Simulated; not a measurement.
# Worked sum: surface energy of the Nb(110) slab, the mean of its two faces

We look at the surface energy of the Nb(110) slab, the mean of its two faces. Reaction: 9 Nb (bcc) → cell A.

A: a slab of Nb (bcc, Im-3m) cut along (110), 9 atoms, rhombic cell of 2.87 Å (7.8 Å²), symmetry Cmmm within 0.02 Å, 18.5 Å thick under 16 Å of vacuum, in-plane vectors held at the crystal's; planes from bottom to top: Nb × 9; all atoms within 0.5 Å of the crystal's sites, in a cell too small to show a reconstruction; spin state with PBE: run without spin.

Method: PAW, neutral cells at 0 K with nuclei at rest, on structures from PBE. The program runs with its PAW set soft_1. Other levels take these structures. The lattices are those relaxed with PBE, so at other levels the solids can be strained, which adds to the spread. A dispersion term (D3(BJ), or D4 for r2SCAN) was computed beside these levels and is taken off wherever the name lacks it.

Total energies of the cells in eV, at zero smearing width. They compare only within one column; the weights balance every element.

```tsv
cell	atoms	weight	PBE	RPBE
A: Nb(110) slab	9	+1	-40968.81780	-41031.01143
Nb (bcc)	1	−9	-4552.31589	-4559.21038
```

PBE: (-40968.81780) − 9 × (-4552.31589) = 2.0252 eV; dividing by 2 × 7.754 Å² and converting at 16.022 J/m² per eV/Å² gives 2.09 J/m².

RPBE: (-41031.01143) − 9 × (-4559.21038) = 1.8820 eV; dividing by 2 × 7.754 Å² and converting at 16.022 J/m² per eV/Å² gives 1.94 J/m².
